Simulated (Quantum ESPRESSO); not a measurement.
Output of a Quantum ESPRESSO run (abridged):

```
     Message from routine setup:
     using ibrav=0 with symmetry is DISCOURAGED, use correct ibrav instead
     G-vector sticks info
     --------------------
     sticks:   dense  smooth     PW     G-vecs:    dense   smooth      PW
     Sum        3369    3369    981                90773    90773   14215

     bravais-lattice index     =            0
     lattice parameter (alat)  =      14.7644  a.u.
     unit-cell volume          =     671.6764 (a.u.)^3
     number of atoms/cell      =            4
     number of atomic types    =            3
     number of electrons       =        46.00
     number of Kohn-Sham states=           28
     kinetic-energy cutoff     =     100.0000  Ry
     charge density cutoff     =     400.0000  Ry
     scf convergence threshold =      1.0E-10
     mixing beta               =       0.7000
     number of iterations used =            8  plain     mixing
     Exchange-correlation= PBESOL
                           (   1   4  10   8   0   0   0)

     crystal axes: (cart. coord. in units of alat)
               a(1) = (   0.250888   0.144850   0.957117 )
               a(2) = (  -0.250888   0.144850   0.957117 )
               a(3) = (   0.000000  -0.289701   0.957117 )

     reciprocal axes: (cart. coord. in units 2 pi/alat)
               b(1) = (  1.992920  1.150613  0.348268 )
               b(2) = ( -1.992920  1.150613  0.348268 )
               b(3) = (  0.000000 -2.301226  0.348268 )

     ./Lu.upf
     Pseudo is Norm-conserving + core correction, Zval = 25.0
     Using radial grid of 2008 points,  8 beta functions with:

     ./S.upf
     Pseudo is Norm-conserving + core correction, Zval =  6.0
     Using radial grid of 1146 points,  6 beta functions with:

     ./Rb.upf
     Pseudo is Norm-conserving + core correction, Zval =  9.0
     Using radial grid of 2280 points,  6 beta functions with:

     atomic species   valence    mass     pseudopotential
     Lu               25.00   174.96680     Lu( 1.00)
     S                 6.00    32.06000     S ( 1.00)
     Rb                9.00    85.46780     Rb( 1.00)

     12 Sym. Ops., with inversion, found

   Cartesian axes

     site n.     atom                  positions (alat units)
         1        Lu     tau(   1) = (   0.0000000   0.0000000   1.4356760  )
         2        S      tau(   2) = (   0.0000000   0.0000000   0.6612723  )
         3        S      tau(   3) = (   0.0000000   0.0000000   2.2100796  )
         4        Rb     tau(   4) = (   0.0000000   0.0000000   0.0000000  )

     number of k points=    19  Marzari-Vanderbilt smearing, width (Ry)=  0.0073
                       cart. coord. in units 2pi/alat
        k(    1) = (   0.0000000   0.0000000   0.0000000), wk =   0.0160000
        k(    2) = (   0.0000000  -0.4602452   0.0696536), wk =   0.0960000
        k(    3) = (   0.0000000  -0.9204904   0.1393072), wk =   0.0960000
   [... 16 lines left out ...]

     Dense  grid:    90773 G-vectors     FFT dimensions: (  96,  96,  96)

     Initial potential from superposition of free atoms

     starting charge      45.9722, renormalised to      46.0000

     Self-consistent Calculation

     iteration #  1     ecut=   100.00 Ry     beta= 0.70
     Davidson diagonalization with overlap
     ethr =  1.00E-02,  avg # of iterations =  5.5

     Threshold (ethr) on eigenvalues was too large:
     Diagonalizing with lowered threshold

     Davidson diagonalization with overlap
     ethr =  5.71E-04,  avg # of iterations =  2.0

     total energy              =    -591.51929032 Ry
     estimated scf accuracy    <       0.25276490 Ry

     iteration #  2     ecut=   100.00 Ry     beta= 0.70
     Davidson diagonalization with overlap
     ethr =  5.49E-04,  avg # of iterations =  5.7

     total energy              =    -591.58912260 Ry
     estimated scf accuracy    <       0.13334101 Ry

     iteration #  3     ecut=   100.00 Ry     beta= 0.70
     Davidson diagonalization with overlap
     ethr =  2.90E-04,  avg # of iterations =  3.1

     total energy              =    -591.61651737 Ry
     estimated scf accuracy    <       0.00545359 Ry

   [... 6 blocks of this kind left out ...]

     iteration # 10     ecut=   100.00 Ry     beta= 0.70
     Davidson diagonalization with overlap
     ethr =  2.86E-11,  avg # of iterations =  3.7

     total energy              =    -591.61869892 Ry
     estimated scf accuracy    <          2.1E-09 Ry

     iteration # 11     ecut=   100.00 Ry     beta= 0.70
     Davidson diagonalization with overlap
     ethr =  4.61E-12,  avg # of iterations =  2.4

     End of self-consistent calculation

          k = 0.0000 0.0000 0.0000 ( 11385 PWs)   bands (ev):

   -46.9756 -17.9766 -17.7055 -17.5816 -17.5816  -3.9398  -3.4837  -1.8379
    -1.8379  -1.4316   4.3939   4.3939   4.4022   4.4213   4.4431   4.4431
     4.4963   4.5101   6.1056   6.1056   7.6995   7.9701   7.9701  11.1235
    11.5887  11.5887  11.6374  13.6499

          k = 0.0000-0.4602 0.0697 ( 11345 PWs)   bands (ev):

   -46.9744 -17.9511 -17.6947 -17.6332 -17.5928  -3.7054  -3.3682  -2.0524
    -1.9005  -1.5838   4.3718   4.4029   4.4069   4.4096   4.4372   4.4417
     4.4736   4.9779   5.7385   6.2499   6.5274   7.4989   7.6095  11.0960
    11.9398  12.3928  12.7793  13.2958

   [... 17 blocks of this kind left out ...]

     the Fermi energy is     9.4024 ev

!    total energy              =    -591.61869892 Ry
     estimated scf accuracy    <          1.6E-11 Ry
     smearing contrib. (-TS)   =      -0.00000000 Ry
     internal energy E=F+TS    =    -591.61869892 Ry

     The total energy is F=E-TS. E is the sum of the following terms:
     one-electron contribution =    -451.72803867 Ry
     hartree contribution      =     262.35392340 Ry
     xc contribution           =    -100.58044850 Ry
     ewald contribution        =    -301.66413516 Ry

     convergence has been achieved in  11 iterations

     Forces acting on atoms (cartesian axes, Ry/au):

     atom    1 type  1   force =    -0.00000000    0.00000000    0.00000000
     atom    2 type  2   force =     0.00000000    0.00000000    0.00236316
     atom    3 type  2   force =     0.00000000    0.00000000   -0.00236316
     atom    4 type  3   force =     0.00000000    0.00000000   -0.00000000

     Total force =     0.003342     Total SCF correction =     0.000002

          total   stress  (Ry/bohr**3)                   (kbar)     P=        8.58
   0.00005054   0.00000000  -0.00000000            7.43        0.00       -0.00
   0.00000000   0.00005054   0.00000000            0.00        7.43        0.00
   0.00000000   0.00000000   0.00007380            0.00        0.00       10.86

   JOB DONE.
```

Q: Write an input that gives this output.

A: Other spellings and defaults could give the same log, and not every line can be read from it. The input that was run (DFT, PBEsol, plane waves, PseudoDojo standard norm-conserving (PBESOL) pseudopotentials):

```fortran
&control
   calculation = 'scf'
   prefix = 'pwscf'
   outdir = './out'
   pseudo_dir = './'
   tprnfor = .true.
   tstress = .true.
/
&system
   ibrav = 0
   nat = 4
   ntyp = 3
   ecutwfc = 100
   occupations = 'smearing'
   smearing = 'cold'
   degauss = 0.0073499
/
&electrons
   conv_thr = 1e-10
   mixing_beta = 0.7
/
ATOMIC_SPECIES
Lu   174.9668  Lu.upf
S     32.0600  S.upf
Rb    85.4678  Rb.upf
ATOMIC_POSITIONS alat
Lu    0.0000000000    0.0000000000    1.4356759533
S     0.0000000000    0.0000000000    0.6612723441
S     0.0000000000    0.0000000000    2.2100795626
Rb    0.0000000000    0.0000000000    0.0000000000
K_POINTS automatic
5 5 5  0 0 0
CELL_PARAMETERS angstrom
   1.9601798984     1.1317103920     7.4779230000
  -1.9601798984     1.1317103920     7.4779230000
   0.0000000000    -2.2634207840     7.4779230000
```

The starting cell comes from a database of published, mostly measured structures (it also holds non-ambient and calculated ones), without a prior relaxation at this level. Its lattice was rescaled by a random factor within 2.5 % of one.
